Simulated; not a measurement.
The reference is Ru in the hcp (Mg type) structure (space group P6_3/mmc, No. 194; relaxed with 0.1 eV smearing).

```
CELL_PARAMETERS angstrom
      2.69148     0.00000     0.00000
     -1.34574     2.33089     0.00000
      0.00000     0.00000     4.24919
ATOMIC_POSITIONS crystal
  Ru 0.33333 0.66667 0.75000
  Ru 0.66667 0.33333 0.25000
```

Cartesian axes are those of the cell as printed.

Level of theory: PBEsol (PAW, without spin-orbit coupling), earlier PAW set.

It is then changed as follows: uniaxial strain ε_yy = −2.92 %, all other strain components held at zero, atoms relaxed at fixed cell.

Stress of the strained cell less that of the base (GPa, compression positive):
```
    6.8     0.0     0.0
    0.0    20.6     0.0
    0.0     0.0     5.9
```

Question: Which secant stiffness values (nonlinear terms included at this strain) does this give?

Answer: −Δσ_ii/ε with ε = -0.0292: C22 ≈ 705 GPa, C12 ≈ 233 GPa and C23 ≈ 203 GPa.

As a check, the harmonic strain energy −½ V₀ Δσ:ε is 25 meV/atom; the computed energy rise is 24 meV/atom.

Stability against distortions was not tested. The final runs are not spin-polarised.
